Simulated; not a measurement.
YN under load (space group I4/mmm), r2SCAN with spin-orbit coupling, rigid bands. Condition of this run: biaxial stress xx = yy = -1 GPa (compression positive) (the target of the relaxation). Band gap 0.56 eV, N_c = 1.02e19 cm⁻³ and N_v = 1.94e19 cm⁻³ at 300 K, conductivity masses along y (a = (0.00, 2.45, 2.44) Å; b = (2.45, 0.00, 2.44) Å; c = (2.45, 2.45, 0.00) Å) of 0.214 mₑ (electrons) and 0.674 mₑ (holes). Take k_BT = 0.02585 eV.

Problem. What built-in voltage has an abrupt junction with N_A = 1e17 and N_D = 1e18 cm⁻³, all dopants ionised?

Solution. V_bi = E_g/e − (k_BT/e) ln(N_c N_v/(N_A N_D)) = 0.56 − 0.02585 × 7.59 = 0.36 V, for the computed gap.

Problem. Find the intrinsic carrier density and the intrinsic Fermi level.

Solution. n_i = √(N_c N_v) exp(−E_g/2k_BT) = 1.41e19 × exp(−10.83) = 2.8e14 cm⁻³. The level lies (k_BT/2) ln(N_v/N_c) = 8 meV from mid-gap (positive towards the conduction band). Each 0.1 eV added to the gap lowers n_i by a factor of 6.9.

Problem. What thermal injection velocity √(2k_BT/πm) limits a ballistic channel along the direction named?

Solution. 1.16e7 cm/s for electrons and 6.55e6 cm/s for holes, a ratio of √(m_h/m_e) = 1.77, for dilute carriers.

Rigid bands with the computed gap; masses take one relaxation time for all states.
